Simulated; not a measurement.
## BAs, response to strain

The parent structure is BAs in the zinc blende structure (space group F-43m, No. 216).

```xyz
2
Lattice="0.0000 2.3839 2.3839 2.3839 0.0000 2.3839 2.3839 2.3839 0.0000" Properties=species:S:1:pos:R:3 pbc="T T T"
As     3.5759     3.5759     3.5759
B      0.0000     0.0000     0.0000
```

Cartesian axes are those of the cell as printed.

Strains are applied to the cell and any free atomic positions relax.

Method: PBEsol, spin-orbit coupling left out.

Before the change:

The band gap is 1.08 eV.

Question: The aim is a band gap between 0.49 eV and 0.53 eV. Which of these changes reaches it?
(A) uniaxial strain ε_zz = −2.72 %
(B) uniaxial strain ε_xx = −3.52 %
(C) uniaxial strain ε_zz = +4.86 %
(D) uniaxial strain ε_yy = +2.08 %

Answer: B, uniaxial strain ε_xx = −3.52 %. It gives 0.50 eV; uniaxial strain ε_zz = −2.72 % gives 0.64 eV; uniaxial strain ε_yy = +2.08 % gives 0.95 eV; uniaxial strain ε_zz = +4.86 % gives 0.78 eV. Changes not listed may reach it too

No phonon test of stability was made.
